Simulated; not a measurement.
Substrate model: Si(100) 2x1 dimer surface, one row of 4 dimers, 5 layers, bottom layer H-capped and fixed, every top atom capped by Br; cell 7.7 x 15.3 Å; about 7 Å thick over its heavy atoms, 24 atoms held; the lower dihydride is canted and the layers over it are shifted sideways by a few tenths of an Å, alike in all states. Calculation: PBE-D3(BJ) (plane waves to 420 eV, PAW). k mesh 2 x 1 x 1. The slab states were run without spin polarisation. No spin-orbit coupling. A thicker slab, a larger cell or a denser mesh can move such energies by a tenth of an eV or more. All energies are electronic energies at 0 K, without vibrations. Relaxed states are local minima reached from one prepared geometry each.

One AlH3 a cell is brought to Si(100)-2x1:Br. Relaxed result near the molecule:

```csv
atom,x (Å),y (Å),z (Å)
Br(60),5.042,8.274,9.612
Al(a0),3.848,7.945,12.079
H(a1),3.067,9.332,12.211
H(a2),3.049,6.576,11.895
H(a3),5.388,7.881,12.528
```

### Question
What is the energy change on arrival against the free AlH3 and the slab before, and how much of it is dispersion?

### Answer
-0.41 eV (negative: bound); the D3 term gives -0.22 eV of it. Bonds to the surface: Br(60)-Al(a0) 2.76 Å. The molecule arrives intact: Al keeps its three H atoms, and Br stays on the surface.

Here AlH3 is the monomer.
